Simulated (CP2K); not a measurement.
A short convergence ladder for BN (P3m1, 4 atoms in the cell)

```xyz
4
Lattice="2.4915 0.0000 0.0000 -1.2457 2.1577 0.0000 0.0000 0.0000 6.6267" Properties=species:S:1:pos:R:3 pbc="T T T"
B      0.0000     1.4385     1.7067
B      1.2457     0.7192     4.9700
N      1.2457     0.7192     1.6567
N      0.0000     1.4385     4.9700
```

Base method: PBE, GPW, DZVP-MOLOPT-SR-GTH basis, GTH-PBE potentials (GTH_POTENTIALS) (CP2K).

Base settings: CUTOFF = 400 Ry; REL_CUTOFF = 50 Ry; SMEAR/METHOD = FERMI_DIRAC; ELECTRONIC_TEMPERATURE = 116.05 K; KPOINTS/SCHEME = MONKHORST-PACK 5 5 2; GAMMA_CENTERED = T; XC_FUNCTIONAL = PBE; B/BASIS_SET = DZVP-MOLOPT-SR-GTH-q3; B/POTENTIAL = GTH-PBE-q3; N/BASIS_SET = DZVP-MOLOPT-SR-GTH-q5.

**The width of Fermi-Dirac smearing**

The mesh stays at the base's, so the ladder's end is converged at best in this setting alone.

Layered BN is a wide-gap insulator: once the width is far below the gap, bands are either full or empty, and narrowing it further changes nothing. Narrow widths call for finer meshes in metals, not here.

Only energies are tabulated; pressure and forces are left out.

```tsv
ELECTRONIC_TEMPERATURE	free energy less the last step's (meV/atom)	energy extrapolated to zero width less the last step's (meV/atom)
11604.5 K	-54.76	59.34
5802.26 K	-1.53	3.38
2320.9 K	0.00	0.00
1160.45 K	0.00	0.00
232.09 K	0.00	0.00
```

Widest ELECTRONIC_TEMPERATURE that holds the energy extrapolated to zero width within 2 meV/atom of the last step, with all finer ones: 2320.9 K; the step before is off by 3.4 meV/atom.

Widest ELECTRONIC_TEMPERATURE that holds the free energy within 1 meV/atom of the last step, with all finer ones: 2320.9 K; the step before is off by 1.5 meV/atom.

On the base run: the starting cell has typed, rounded lattice constants, without a prior relaxation at this level. Its lattice was rescaled by up to half a per cent. One atom was moved a little off its site on purpose. Values carry the incompleteness of an atom-centred basis. In the base run, with a pressure of about 8 GPa the cell is away from its equilibrium volume at this level. A gap is left out here, as mesh or smearing make it unsure.
